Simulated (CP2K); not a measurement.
# A self-consistent single point of a (001) slab of KBr (cut from a parent of space group no. 225; 4 atoms in the cell) with CP2K

Method of the run: PBE, GPW, DZVP-MOLOPT-SR-GTH basis, GTH-PBE potentials (GTH_POTENTIALS) (CP2K).

This input was run:

```
&GLOBAL
  PROJECT calc
  RUN_TYPE ENERGY_FORCE
  PRINT_LEVEL LOW
&END GLOBAL
&FORCE_EVAL
  METHOD Quickstep
  STRESS_TENSOR ANALYTICAL
  &DFT
    BASIS_SET_FILE_NAME BASIS_MOLOPT
    POTENTIAL_FILE_NAME GTH_POTENTIALS
    &QS
      METHOD GPW
      EPS_DEFAULT 1E-11
    &END QS
    &MGRID
      CUTOFF 500
      REL_CUTOFF 50
      NGRIDS 5
    &END MGRID
    &SCF
      SCF_GUESS ATOMIC
      EPS_SCF 1E-7
      MAX_SCF 100
      ADDED_MOS 6
      &DIAGONALIZATION
        ALGORITHM STANDARD
      &END DIAGONALIZATION
      &MIXING
        METHOD BROYDEN_MIXING
        ALPHA 0.3
        NBUFFER 12
      &END MIXING
      &SMEAR ON
        METHOD FERMI_DIRAC
        ELECTRONIC_TEMPERATURE [K] 116.05
      &END SMEAR
    &END SCF
    &KPOINTS
      SCHEME MONKHORST-PACK 3 3 1
    &END KPOINTS
    &XC
      &XC_FUNCTIONAL PBE
      &END XC_FUNCTIONAL
    &END XC
    &PRINT
      &MO
        EIGENVALUES T
        OCCUPATION_NUMBERS T
        NDIGITS 8
        FILENAME mo
        &EACH
          QS_SCF 0
        &END EACH
        ADD_LAST NUMERIC
      &END MO
      &MULLIKEN OFF
      &END MULLIKEN
    &END PRINT
  &END DFT
  &SUBSYS
    &CELL
      A 4.64357000 0.00000000 0.00000000
      B -4.64357000 4.64357000 0.00000000
      C 0.00000000 0.00000000 17.28349500
      PERIODIC XYZ
    &END CELL
    &COORD
      SCALED
      Br       0.00000000     0.50000000     0.59498900
      Br       0.00000000     0.00000000     0.40501100
      K        0.00000000     0.00000000     0.59498900
      K        0.00000000     0.50000000     0.40501100
    &END COORD
    &KIND Br
      BASIS_SET DZVP-MOLOPT-SR-GTH-q7
      POTENTIAL GTH-PBE-q7
    &END KIND
    &KIND K
      BASIS_SET DZVP-MOLOPT-SR-GTH-q9
      POTENTIAL GTH-PBE-q9
    &END KIND
  &END SUBSYS
  &PRINT
    &FORCES ON
    &END FORCES
    &STRESS_TENSOR ON
    &END STRESS_TENSOR
  &END PRINT
&END FORCE_EVAL
```

Log, with long lists cut:

```
 GLOBAL| Method name                                                        CP2K
 GLOBAL| Project name                                                       calc
 GLOBAL| Run type                                                   ENERGY_FORCE

 TOTAL NUMBERS AND MAXIMUM NUMBERS

  Total number of            - Atomic kinds:                                   2
                             - Atoms:                                          4
                             - Shell sets:                                     4
                             - Shells:                                        22
                             - Primitive Cartesian functions:                 20
                             - Cartesian basis functions:                     58
                             - Spherical basis functions:                     54

  Maximum angular momentum of- Orbital basis functions:                        2
                             - Local part of the GTH pseudopotential:          2
                             - Non-local part of the GTH pseudopotential:      4

 SCF PARAMETERS         Density guess:                                    ATOMIC
                        max_scf:                                             100
                        max_diis:                                              4
                        eps_scf:                                        1.00E-07
                        eps_diis:                                       1.00E-01
                        eps_eigval:                                     1.00E-05
                        level_shift [a.u.]:                             0.000000
                        added MOs                                         6    0
                        Mixing method:                            BROYDEN_MIXING
                                                charge density mixing in g-space
                        Smear method:                                FERMI_DIRAC
                        Electronic temperature [K]:                        116.0
                        Electronic temperature [a.u.]:                  3.68E-04
                        Accuracy threshold:                             1.00E-10
                        No outer SCF

 Extrapolation method: initial_guess

 Number of electrons:                                                         32
 Number of occupied orbitals:                                                 16
 Number of molecular orbitals:                                                22

 Number of orbital functions:                                                 54
 Number of independent orbital functions:                                     54

 SCF WAVEFUNCTION OPTIMIZATION

  Step     Update method      Time    Convergence         Total energy    Change
     1 NoMix/Diag. 0.30E+00      -     2.01849140       -83.5191553646 -8.35E+01
     2 Broy./Diag. 0.30E+00      -     0.06643670       -82.8296794659  6.89E-01
     3 Broy./Diag. 0.30E+00      -     0.08157933       -83.3105485251 -4.81E-01
     4 Broy./Diag. 0.30E+00      -     0.01087709       -83.5532185386 -2.43E-01
     5 Broy./Diag. 0.30E+00      -     0.00773438       -83.5505930956  2.63E-03
     6 Broy./Diag. 0.30E+00      -     0.00304489       -83.5764879736 -2.59E-02
     7 Broy./Diag. 0.30E+00      -     0.00444574       -83.5889807987 -1.25E-02
   [... 8 lines left out ...]
    16 Broy./Diag. 0.30E+00      -     0.00000473       -83.6029440284  7.02E-05
    17 Broy./Diag. 0.30E+00      -     0.00000126       -83.6029337286  1.03E-05
    18 Broy./Diag. 0.30E+00      -     0.00000031       -83.6029422553 -8.53E-06
    19 Broy./Diag. 0.30E+00      -     0.00000021       -83.6029468343 -4.58E-06
    20 Broy./Diag. 0.30E+00      -     0.00000003       -83.6029482148 -1.38E-06

  *** SCF run converged in    20 steps ***

  Electronic density on regular grids:        -32.0000000000        0.0000000000
  Core density on regular grids:               31.9999999997       -0.0000000003
  Total charge density on r-space grids:       -0.0000000003
  Total charge density g-space grids:          -0.0000000003

  Overlap energy of the core charge distribution:               0.00000000000000
  Self energy of the core charge distribution:               -169.53896985610078
  Core Hamiltonian energy:                                     39.47017054022181
  Hartree energy:                                              60.48292735459543
  Exchange-correlation energy:                                -14.01707625351473
  Electronic entropic energy:                                  -0.00000000000000
  Fermi energy:                                                -0.05164016828603

  Total energy:                                               -83.60294821479827
  Total energy (extrapolated to T->0):                        -83.60294821479827

 ENERGY| Total FORCE_EVAL ( QS ) energy [hartree]            -83.602947910492389

 FORCES| Atomic forces [hartree/bohr]
 FORCES|   Atom     x               y               z               |f|
 FORCES|      1  2.60910233E-16 -1.27912420E-15  1.88564556E-03   1.88564556E-03
 FORCES|      2  7.68733651E-16  9.86567322E-16 -1.88564556E-03   1.88564556E-03
 FORCES|      3 -2.04405284E-14 -1.10181246E-14  2.80594658E-05   2.80594658E-05
 FORCES|      4  5.79897826E-15 -1.01005117E-14 -2.80594658E-05   2.80594658E-05
 FORCES| Sum    -1.36119062E-14 -2.14111932E-14 -1.17426251E-13
 FORCES| Total atomic force                                       1.20135955E-13

 STRESS| Analytical stress tensor [bar]
 STRESS|                        x                   y                   z
 STRESS|      x        1.37644495824E+03   1.49149515528E-01  -6.22309143516E-10
 STRESS|      y        1.49149515528E-01   1.37667120852E+03   2.02185803724E-10
 STRESS|      z       -6.22309143516E-10   2.02185803724E-10   1.40032956109E+03
 STRESS| 1/3 Trace                                             1.38448190928E+03
```

The run converged in 20 iterations.

The starting cell has typed, rounded lattice constants, without a prior relaxation at this level. The slab is cut from that crystal, and its faces are unrelaxed. Its lattice was rescaled by up to half a per cent. Spin polarisation is off, though cut faces can carry moments; a gap of a slab can lie between surface states. Values carry the incompleteness of an atom-centred basis.
